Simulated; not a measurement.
Structure of amorphous Nb$_{20}$O$_{40}$ (periodic cell): The frame is taken from the quench, at a set temperature of 300 K (mean kinetic temperature of the stretch 308 K), run with the CHGNet potential and a short-range wall. O atoms were pushed apart under 1.9 Å during the dynamics, to hinder bonds among them. The volume is set by the preparation, not predicted. It is a model cell: composition and starting density were chosen by hand, and all elements were melted together. Formal charges leave 20 electrons over. Levels lie close to the Fermi energy in this frame, and no moments were tried. The stretch lasted under a few ps.

```
NbO2
1.0
    9.96899     0.00000     0.00000
    0.00000     9.96899     0.00000
    0.00000     0.00000     9.96899
Nb O
20 40
Direct
  0.66726   0.66395   0.47457
  0.46793   0.14590   0.71803
  0.67123   0.89577   0.83330
  0.47873   0.89193   0.12085
  0.06164   0.52111   0.25971
  0.57704   0.29149   0.52362
  0.02370   0.25244   0.02985
  0.37478   0.86596   0.79326
  0.98209   0.42561   0.81860
  0.72435   0.68543   0.12950
  0.31427   0.75421   0.44548
  0.03112   0.08146   0.36112
  0.21320   0.21225   0.66366
  0.85179   0.14115   0.60204
  0.66290   0.38020   0.91170
  0.18823   0.92267   0.07743
  0.69598   0.18317   0.23311
  0.88460   0.49970   0.59665
  0.46505   0.66873   0.97258
  0.16264   0.66366   0.77704
  0.21197   0.62309   0.33670
  0.65150   0.01936   0.18597
  0.76709   0.20066   0.43222
  0.52290   0.97476   0.94913
  0.13263   0.36088   0.16359
  0.17793   0.15364   0.46255
  0.53494   0.23016   0.34169
  0.10365   0.93317   0.26713
  0.39013   0.88856   0.33591
  0.27947   0.05232   0.73910
  0.67946   0.22629   0.67371
  0.79732   0.70188   0.60622
  0.14156   0.28586   0.85093
  0.97537   0.27454   0.64599
  0.76889   0.47514   0.76229
  0.52893   0.67736   0.17381
  0.53780   0.73327   0.79772
  0.68405   0.47483   0.51389
  0.38863   0.29595   0.59852
  0.91833   0.18100   0.22476
  0.78959   0.00308   0.73287
  0.65480   0.33176   0.10817
  0.75599   0.73713   0.31888
  0.05677   0.57880   0.91611
  0.76545   0.80554   0.99210
  0.05441   0.05802   0.00108
  0.91488   0.59617   0.17389
  0.16333   0.84526   0.86325
  0.93105   0.99518   0.47889
  0.31750   0.04277   0.11379
  0.31442   0.76773   0.09343
  0.47260   0.66694   0.48815
  0.51197   0.29700   0.85240
  0.24609   0.80248   0.61872
  0.32423   0.58476   0.84004
  0.07012   0.55712   0.64043
  0.65411   0.55989   0.99141
  0.52310   0.95719   0.66987
  0.84127   0.28588   0.93476
  0.99135   0.44543   0.41314
```

Level of theory: PBE, scalar-relativistic without spin-orbit coupling (plane waves to 420 eV, PAW). Sampling: the zone centre alone; Fermi-Dirac width 0.02 eV; no spin polarisation. One k-point is coarse where levels lie close to the Fermi energy, as here: forces can move by some tenths of an eV/Å on a denser mesh.

What static pressure (without the ions' kinetic part) does the frame have on this sampling and cutoff?

-4.59 GPa

Which atoms bear the largest forces, and how large is the r.m.s. force component?

Nb12 (3.75 eV/Å along [0.63, 0.24, -0.74]), Nb20 (3.24 eV/Å along [0.80, 0.50, 0.33]), Nb17 (3.17 eV/Å along [-0.11, 0.93, 0.34]), Nb6 (2.87 eV/Å along [-0.41, 0.21, -0.89]), Nb11 (2.72 eV/Å along [0.24, 0.37, -0.90]), Nb18 (2.59 eV/Å along [-0.62, 0.51, -0.60]), Nb1 (2.51 eV/Å along [0.97, 0.21, 0.09]), Nb14 (2.36 eV/Å along [-0.96, -0.27, 0.13]). The r.m.s. component is 1.00 eV/Å.
